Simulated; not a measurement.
# Zr_Si (4H silicon carbide host)

All values below come from PBE, PAW (plane waves to 420 eV). The supercell holds 96 host sites (3×2×1 repeats of a cell of 16 atoms), with a 2×2×2 shifted k-point sampling for the final energies. Site at the start: the Si(k) site. Finite-size correction: monopole term and site-potential alignment. Dielectric constants: PBE linear response of the host. Host gap at this level: 2.23 eV. A cell of this size leaves errors of a few tenths of an eV. Levels are measured in PBE's own, too narrow, gap. Spin–orbit coupling is left out. Each state is the lowest found from its start.

Formation energies E_f are given with the Fermi level at the valence-band maximum. Chemical conditions: C-rich (Δμ(Si) = -0.41 eV, Δμ(Zr) = -1.72 eV, bounded by ZrC (Fm-3m); only phases computed here count, gases as isolated molecules at 0 K); Si-rich (Δμ(Si) = 0.00 eV, Δμ(Zr) = -2.00 eV, bounded by ZrSi2 (Cmcm); only phases computed here count, gases as isolated molecules at 0 K). Reference phases: Si: silicon, Zr: hcp Zr.

Charges with a result: +1, 0, −1. Others weren't obtained, and one of them could lie lower, also by skipping a charge.

```csv
charge,moment (μB),largest move off a lattice site (Å),image correction with alignment (eV),"E_f, C-rich (eV)","E_f, Si-rich (eV)"
+1*,quenched,0.26,–,–,–
0,not spin-polarised,0.25,0.00,3.29,3.97
−1*,1.0,0.27,–,–,–
```

* At this level the carrier isn't localised at the defect: at charge +1 holes occupy the valence band; at charge −1 electrons occupy the conduction band. Such a state is shallow or no state of the defect, and this cell gives it no level.

Starting moments that weren't kept: charge +1 began with 1 μB and ended with 0.0.

Flagged in the runs: a host whose relaxation on this sampling wasn't shown to rest, a strain field that reaches the edge of the cell.
